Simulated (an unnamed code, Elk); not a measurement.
An Elk input for a self-consistent single point of InSe (C2/m, 4 atoms in the cell) (DFT, PBEsol, all-electron FP-LAPW, Elk's shipped species files, APW+lo basis with extra local orbitals):

```
tasks
  0

xctype
  22

rgkmax
  7.5

gmaxvr
  16.0

nxlo
  2

lorbcnd
  .true.

rmtscf
  0.95

lmaxi
  2

stype
  0

swidth
  0.0001

avec
   10.7900848380   -3.8050712663    0.0000000000
   10.7900848380    3.8050712663    0.0000000000
   -3.1913071183    0.0000000000    8.8362176293

sppath
  './'

atoms
  2   : nspecies
  'In.in'   : spfname
  2   : natoms; atposl, bfcmt below
  0.1118000000  0.1118000000  0.9531600000    0.0 0.0 0.0
  0.8882000000  0.8882000000  0.0468400000    0.0 0.0 0.0
  'Se.in'   : spfname
  2   : natoms; atposl, bfcmt below
  0.3390700000  0.3390700000  0.3310400000    0.0 0.0 0.0
  0.6609300000  0.6609300000  0.6689600000    0.0 0.0 0.0

ngridk
  5 5 4
```

Question: Give the unnamed-code input for the same structure, mesh, smearing and functional.

Answer: One input that does it (others would too):

Unnamed-code input:
```yaml
# InSe
crystal:
  lattice:
    - [5.709867, -2.013557, 0.000000]
    - [5.709867, 2.013557, 0.000000]
    - [-1.688767, 0.000000, 4.675925]
  atoms:
    - { symbol: In, position: [0.111800, 0.111800, 0.953160] }
    - { symbol: In, position: [0.888200, 0.888200, 0.046840] }
    - { symbol: Se, position: [0.339070, 0.339070, 0.331040] }
    - { symbol: Se, position: [0.660930, 0.660930, 0.668960] }
basis:
  ecutwfc: 30.9 Ry
kpoints:
  mp_grid: { grid: [5, 5, 4] }
hamiltonian:
  xc: pbesol
  pseudopotentials: { paw: { folder: ./paw }, kind: paw }
scf:
  occupations: { method: fixed }
output:
  forces: true
  eigenvalues: true
  stress: true
```

Elk's very narrow smearing (`swidth` 0.0001 Ha) stands for fixed occupations, which suit this cell because it has a gap. Basis, cutoffs, solver keys and any potentials are the target program's own. This input uses DFT, PBEsol, plane waves, PAW files made with PBE.

The starting cell comes from a database of computed structures (which also holds hypothetical and non-ambient phases and stackings), without a prior relaxation at this level. For this run, on top of that: lattice scaled by 0.98.
